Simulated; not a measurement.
Step by step: formation energy of BeS (wurtzite, P6₃mc) from the elements

This concerns the formation energy of BeS (wurtzite, P6₃mc) from the elements. Reaction: S (Fddd) + Be (hcp) → BeS (wurtzite). Negative: the products are lower in energy. The value is per atom of the solid.

BeS (wurtzite, P6₃mc), 4 atoms in the cell; this is a structure built by hand that this text hasn't matched to a measured one. Conventional cell: a = 3.395 Å, b = 3.395 Å, c = 5.602 Å, α = 90.00°, β = 90.00°, γ = 120.00°.

Method: PAW, neutral cells at 0 K with nuclei at rest, on structures from PBE+D3(BJ). The program runs with its PAW set soft_1. Other levels take these structures. The lattices are those relaxed with PBE+D3(BJ), so at other levels the solids can be strained, which adds to the spread. Larger cells are relaxed from a start prepared with the learned potential CHGNet, on a coarser mesh till forces fall under 0.03 eV/Å, which some starts already meet. Space groups of crystals are read within 0.01 Å.

Total energies of the cells in eV, at zero smearing width. They compare only within one column; the weights balance every element.

```tsv
cell	atoms	weight	r2SCAN+D4	PBEsol
BeS (wurtzite)	4	+16	-2003.55260	-1954.86267
S (Fddd)	32	−1	-28989.13610	-28316.48474
Be (hcp)	2	−16	-186.74848	-180.68474
```

r2SCAN+D4: 16 × (-2003.55260) − (-28989.13610) − 16 × (-186.74848) = -79.730 eV; dividing by 64 atoms gives -1.25 eV/atom.

PBEsol: 16 × (-1954.86267) − (-28316.48474) − 16 × (-180.68474) = -70.362 eV; dividing by 64 atoms gives -1.10 eV/atom.

What follows from the r2SCAN+D4 value: A formula unit of BeS has 2 atoms, so it forms with -1.2458 × 2 = -2.492 eV, or -240.4 kJ/mol at 96.485 kJ/mol per eV.
